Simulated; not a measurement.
Input and output of a self-consistent single point for a (100) slab of Pb (cut from a parent of space group no. 225; 4 atoms in the cell).

Method of the run: PBE (plane waves, PAW).

```xyz
4
Lattice="3.4688 0.0000 0.0000 -3.4688 3.4688 0.0000 0.0000 0.0000 23.4843" Properties=species:S:1:pos:R:3 pbc="T T T"
Pb     0.0000     0.0000    10.4948
Pb     1.7344     1.7344     8.0000
Pb     0.0000     0.0000    15.4843
Pb     1.7344     1.7344    12.9895
```

Reference input (self-consistent single point, DFT, PBE, plane waves, default PAW files): basis.ecutwfc = 420 eV; kpoints.mp_grid.grid = 11 11 1; hamiltonian.xc = pbe; hamiltonian.pseudopotentials = {kind: paw} (the program's default PAW files); scf.occupations.method = cold; scf.occupations.width = 0.05 eV; efield.axis = 3; efield.dipole_correction = true. This run's input differs from it in these lines:

Input:
```diff
@@ -13,3 +13,3 @@
 kpoints:
-  mp_grid: { grid: [11, 11, 1] }
+  mp_grid: { grid: [13, 13, 1] }
 hamiltonian:
@@ -21,3 +21,3 @@
 scf:
-  occupations: { method: cold, width: 0.05 eV }
+  occupations: { method: cold, width: 0.3 eV }
 output:
```

Output (repeated stretches shortened):

```
SCF iter   1: F=—  HF=-47625.190842 eV  |F-HF|=—  |Δ(HF+E_count)|=         —  Δρ=1.03e-3  dr2=1.37e-2  ethr=1.77e-3  p=0.000 e·Å  D=6.79e-14 V/Å  ΔV_dip=-0.00 eV  dr2_dipole=7.01e-7  V_vac-E_F(+/−)=3.54/3.54 eV  ⟨swp⟩=7.1  Hψ=4150  notcnv=0
all-band conjugate gradients solve this SCF's bands
efield: sawtooth ramp at fractional position 0.9500 (placed from the atoms, in the widest stretch of the axis that holds none …
   [... lines left out ...]
SCF iter   5: F=—  HF=-47625.191384 eV  |F-HF|=—  |Δ(HF+E_count)|=   4.19e-5  S|Δr|=    0.00e0  Δρ=1.18e-5  dr2=4.61e-7  ethr=1.96e-8  p=-0.000 e·Å  D=-7.84e-7 V/Å  ΔV_dip=0.00 eV  dr2_dipole=4.92e-11  V_vac-E_F(+/−)=3.70/3.70 eV  ⟨swp⟩=2.4  Hψ=1903 [...]
SCF iter   6: F=-47625.191384 eV  HF=-47625.191384 eV  |F-HF|=5.52e-8  |Δ(HF+E_count)|=   3.64e-7  S|Δr|=    0.00e0  Δρ=4.13e-6  dr2=9.99e-8  ethr=1.79e-10  p=-0.000 e·Å  D=-1.63e-7 V/Å  ΔV_dip=0.00 eV  dr2_dipole=2.45e-11  V_vac-E_F(+/−)=3.70/3.70 [...]
SCF 1 converged in 6 iterations: F = -47625.191384 eV  dr2 = 9.99e-8
Stability not checked (fill_not_monotonic)
Free energy (F): -47625.191384 eV
Internal energy: -47625.184862 eV  (E = F + TS)
E sigma→0 (E₀):  -47625.189210 eV
Entropy (-TS):   -0.006522 eV (-1.631 meV/atom)
Fermi energy:    2.647120 eV
Dipole field:    D = 0.000005 V/Å  (p = 0.000008 e·Å, saw-weighted, corrected)
Work function:   Φ+ = 3.7039 eV   Φ− = 3.7040 eV
Levels:          The Fermi level and band energies are counted from a zero that moves with the ramp; work functions are not
--- Forces (eV/Å), atoms counted from 1 ---
  atom   1  Pb     0.00000000     0.00000000    -0.42316109
  atom   2  Pb     0.00000000     0.00000000     0.07834622
  atom   3  Pb     0.00000000     0.00000000    -0.07834623
  atom   4  Pb    -0.00000000    -0.00000000     0.42316154
```

The run converged in 6 iterations. Against the reference run the free energy drops by 12.0 meV/atom and the largest force goes from 0.529 to 0.423 eV/Å.

The starting cell comes from a database of computed structures (which also holds hypothetical and non-ambient phases and stackings), without a prior relaxation at this level. The slab is cut from that crystal, and its faces are unrelaxed. Its lattice was rescaled in the plane by a random factor within 2.5 % of one.
